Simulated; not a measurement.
Start of a relaxation of (ZnO)5/(ScN)3 rock salt (001) superlattice on ZnO (ZnO held in this type, which need not be the stable form):

```
CELL_PARAMETERS angstrom
      3.06177     0.00000     0.00000
      0.00000     3.06177     0.00000
      0.00000     0.00000    17.80450
ATOMIC_POSITIONS crystal
  Zn 0.00000 0.00000 0.00000
  O  0.50000 0.50000 0.00000
  Zn 0.50000 0.50000 0.12160
  O  0.00000 0.00000 0.12160
  Zn 0.00000 0.00000 0.24320
  O  0.50000 0.50000 0.24320
  Zn 0.50000 0.50000 0.36480
  O  0.00000 0.00000 0.36480
  Zn 0.00000 0.00000 0.48639
  O  0.50000 0.50000 0.48639
  Sc 0.50000 0.50000 0.61253
  N  0.00000 0.00000 0.61253
  Sc 0.00000 0.00000 0.74320
  N  0.50000 0.50000 0.74320
  Sc 0.50000 0.50000 0.87387
  N  0.00000 0.00000 0.87387
```

Calculation: PBE (plane waves to 420 eV, PAW). No spin–orbit coupling. Its k-point mesh 10×10×2, Fermi–Dirac width 0.01 eV.

Held fixed: cell quantities a, b, angles; free forces relaxed under 0.02 eV/Å.

Q: What does it relax into, and how much energy is released?

A: The energy falls by 0.043 eV, and the end has space group P4/mmm, which the start had and the run cannot lower.

```
CELL_PARAMETERS angstrom
      3.06177     0.00000     0.00000
      0.00000     3.06177     0.00000
      0.00000     0.00000    17.66824
ATOMIC_POSITIONS crystal
  Zn 0.00000 0.00000 0.99695
  O  0.50000 0.50000 0.99993
  Zn 0.50000 0.50000 0.12100
  O  0.00000 0.00000 0.12023
  Zn 0.00000 0.00000 0.24320
  O  0.50000 0.50000 0.24320
  Zn 0.50000 0.50000 0.36539
  O  0.00000 0.00000 0.36617
  Zn 0.00000 0.00000 0.48944
  O  0.50000 0.50000 0.48646
  Sc 0.50000 0.50000 0.61188
  N  0.00000 0.00000 0.61413
  Sc 0.00000 0.00000 0.74320
  N  0.50000 0.50000 0.74320
  Sc 0.50000 0.50000 0.87451
  N  0.00000 0.00000 0.87226
```
